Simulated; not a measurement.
**Response to strain in BN**

The parent structure is BN in the wurtzite structure (space group P6_3mc, No. 186; a = 2.5232 Å, c = 4.1751 Å). Axes: x lies along a and z along c of the hexagonal cell.

Strains are applied to the cell and any free atomic positions relax; under biaxial strain the out-of-plane vector relaxes too.

Level of theory: LDA, PAW, cutoff 420 eV, scalar-relativistic without spin-orbit coupling.

Candidates:
(a) biaxial strain +2.40 %, plane normal [001], relaxed out of plane
(b) biaxial strain +1.80 %, plane normal [001], relaxed out of plane
(c) biaxial strain +0.60 %, plane normal [001], relaxed out of plane
(d) biaxial strain +3.00 %, plane normal [001], relaxed out of plane
(e) biaxial strain +1.20 %, plane normal [001], relaxed out of plane

Q: Order them by out-of-plane strain, lowest first.

A: (d) biaxial strain +3.00 %, plane normal [001], relaxed out of plane (-0.34 %), (a) biaxial strain +2.40 %, plane normal [001], relaxed out of plane (-0.28 %), (b) biaxial strain +1.80 %, plane normal [001], relaxed out of plane (-0.21 %), (e) biaxial strain +1.20 %, plane normal [001], relaxed out of plane (-0.14 %), (c) biaxial strain +0.60 %, plane normal [001], relaxed out of plane (-0.07 %)

Whether these cells are dynamically stable was not tested.
